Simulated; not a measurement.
A self-consistent single point of YSi2 (P1, 6 atoms in the cell) with the unnamed code.

Computed with LDA (PW92), default PAW files made with PBE (plane waves; the unnamed code).

The change in words: lattice scaled by 0.98; kpoints.mp_grid.grid: 7 7 3 → 5 5 3. Reference geometry:
```
YSi2
1.0
    2.79853    -2.79733     0.00000
    2.79853     2.79733     0.00000
   -2.69519     0.00000     7.29223
Y Si
2 4
Cartesian
  0.77714  -0.70235   5.51917
  2.12474   0.70235   1.82306
  0.75806   2.09358   4.26690
  2.14382  -2.09358   3.02533
  0.79622   2.09358   6.67144
  2.10566  -2.09358   0.62079
```

Reference input (self-consistent single point, DFT, LDA (PW92), plane waves, default PAW files made with PBE): basis.ecutwfc = 30.9 Ry; kpoints.mp_grid.grid = 7 7 3; hamiltonian.xc = lda; hamiltonian.pseudopotentials = {kind: paw} (the program's default PAW files); scf.occupations.method = gaussian; scf.occupations.width = 0.0073 Ry. This run's input differs from it in these lines:

Unnamed-code input:
```diff
@@ -3,12 +3,12 @@
   lattice:
-    - [2.79853400, -2.79733300, 0.00000000]
-    - [2.79853400, 2.79733300, 0.00000000]
-    - [-2.69519100, 0.00000000, 7.29222600]
+    - [2.74256300, -2.74138600, 0.00000000]
+    - [2.74256300, 2.74138600, 0.00000000]
+    - [-2.64128700, 0.00000000, 7.14638100]
   atoms:
-    - { symbol: Y, position_ang: [0.77714134, -0.70235437, 5.51917229] }
-    - { symbol: Y, position_ang: [2.12473625, 0.70235437, 1.82305650] }
-    - { symbol: Si, position_ang: [0.75805966, 2.09357996, 4.26690020] }
-    - { symbol: Si, position_ang: [2.14381734, -2.09357996, 3.02532580] }
-    - { symbol: Si, position_ang: [0.79622184, 2.09357996, 6.67143880] }
-    - { symbol: Si, position_ang: [2.10565516, -2.09357996, 0.62078720] }
+    - { symbol: Y, position_ang: [0.76159833, -0.68830720, 5.40878848] }
+    - { symbol: Y, position_ang: [2.08224125, 0.68830720, 1.78659525] }
+    - { symbol: Si, position_ang: [0.74289830, 2.05170811, 4.18156191] }
+    - { symbol: Si, position_ang: [2.10094070, -2.05170811, 2.96481909] }
+    - { symbol: Si, position_ang: [0.78029720, 2.05170811, 6.53800959] }
+    - { symbol: Si, position_ang: [2.06354180, -2.05170811, 0.60837141] }
 basis:
@@ -16,3 +16,3 @@
 kpoints:
-  mp_grid: { grid: [7, 7, 3] }
+  mp_grid: { grid: [5, 5, 3] }
 hamiltonian:
```

Output, abridged:

```
SCF iter   1: F=—  HF=-9929.524431 eV  |F-HF|=—  |Δ(HF+E_count)|=         —  Δρ=4.82e-3  dr2=1.44e-2  ethr=1.77e-3  ⟨swp⟩=6.3  Hψ=4946  notcnv=0
all-band conjugate gradients solve this SCF's bands
preconditioner: auto → Kerker (q_TF=auto, 2.294 Å⁻¹)
SCF iter   2: F=—  HF=-9929.520639 eV  |F-HF|=—  |Δ(HF+E_count)|=   3.79e-3  Δρ=2.76e-3  dr2=5.22e-3  ethr=3.80e-5  ⟨swp⟩=1.3  Hψ=1339  notcnv=0
SCF iter   3: F=—  HF=-9929.519024 eV  |F-HF|=—  |Δ(HF+E_count)|=   1.62e-3  Δρ=3.00e-4  dr2=9.11e-5  ethr=1.37e-5  ⟨swp⟩=2.7  Hψ=1649  notcnv=0
SCF iter   4: F=—  HF=-9929.518993 eV  |F-HF|=—  |Δ(HF+E_count)|=   3.05e-5  Δρ=3.75e-5  dr2=1.60e-6  ethr=2.40e-7  ⟨swp⟩=2.8  Hψ=1359  notcnv=0
SCF iter   5: F=—  HF=-9929.518993 eV  |F-HF|=—  |Δ(HF+E_count)|=   2.58e-7  Δρ=1.17e-5  dr2=1.97e-7  ethr=4.20e-9  ⟨swp⟩=2.2  Hψ=1612  notcnv=0
SCF iter   6: F=-9929.518993 eV  HF=-9929.518993 eV  |F-HF|=4.68e-9  |Δ(HF+E_count)|=   3.58e-8  Δρ=2.47e-6  dr2=1.09e-8  ethr=2.63e-10  ⟨swp⟩=8.5  Hψ=4069  notcnv=0
SCF 1 converged in 6 iterations: F = -9929.518993 eV  dr2 = 1.09e-8
Free energy (F): -9929.518993 eV
Internal energy: -9929.498853 eV  (E = F + TS)
E sigma→0 (E₀):  -9929.508923 eV
Entropy (-TS):   -0.020140 eV (-3.357 meV/atom)
Fermi energy:    11.555575 eV
--- Forces (eV/Å), atoms counted from 1 ---
  atom   1  Y      0.02613876     0.00682921    -0.21183308
  atom   2  Y     -0.00544311    -0.00558013     0.02790630
  atom   3  Si    -0.00045524     0.02644001     0.19940017
  atom   4  Si    -0.00979961    -0.02645032    -0.11400956
  atom   5  Si    -0.00899519     0.02979593    -0.11579423
  atom   6  Si    -0.00144531    -0.03103480     0.21432906
--- Stress (GPa, compression-positive) ---
        3.309282       0.002714      -0.283939
        0.002714       2.976593      -0.038148
       -0.283939      -0.038148       0.195178
  P = ⅓ Tr σ = 2.1604 GPa (21.604 kbar)
  The stress holds the Pulay correction. Without it, at fixed plane waves, as pw.x and ABINIT print it: P = 2.1275 GPa
```

The run converged in 6 iterations. Against the reference run the free energy drops by 4.2 meV/atom, the pressure goes from -3.58 to 2.16 GPa and the largest force goes from 0.208 to 0.217 eV/Å.

The starting cell comes from a database of computed structures (which also holds hypothetical and non-ambient phases and stackings), without a prior relaxation at this level. Its lattice was rescaled by up to half a per cent. One atom was moved a little off its site on purpose. For this run, on top of that: lattice scaled by 0.98. The unnamed code's pressure includes its estimate of the finite-basis (Pulay) stress.
